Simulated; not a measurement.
# A computed series for W: response to strain

Start from W in the bcc (W type) structure (space group Im-3m, No. 229; a = 3.184 Å; relaxed with 0.1 eV smearing). Axes: x, y, z lie along the cube axes.

Strains are applied to the cell and any free atomic positions relax; under biaxial strain the out-of-plane vector relaxes too.

Method: PBE, PAW, cutoff 420 eV, without spin-orbit coupling, earlier PAW set.

Candidates:
(a) isotropic strain −0.70 %
(b) biaxial strain +0.25 %, plane normal [001], relaxed out of plane
(c) uniaxial strain ε_yy = −5.87 %
(d) strain tensor (xx, yy, zz, yz, xz, xy) = (+0.82, −0.78, −3.19, +1.03, −0.48, −0.06) %

Notes on the quantities. energy relative to the base: free energy F.

### Question
Order them by energy relative to the base, lowest first.

### Answer
(b) biaxial strain +0.25 %, plane normal [001], relaxed out of plane (+0.3 meV/atom), (a) isotropic strain −0.70 % (+6.9 meV/atom), (d) strain tensor (xx, yy, zz, yz, xz, xy) = (+0.82, −0.78, −3.19, +1.03, −0.48, −0.06) % (+34 meV/atom), (c) uniaxial strain ε_yy = −5.87 % (+101 meV/atom)

No phonon test of stability was made. All final runs are without spin polarisation.
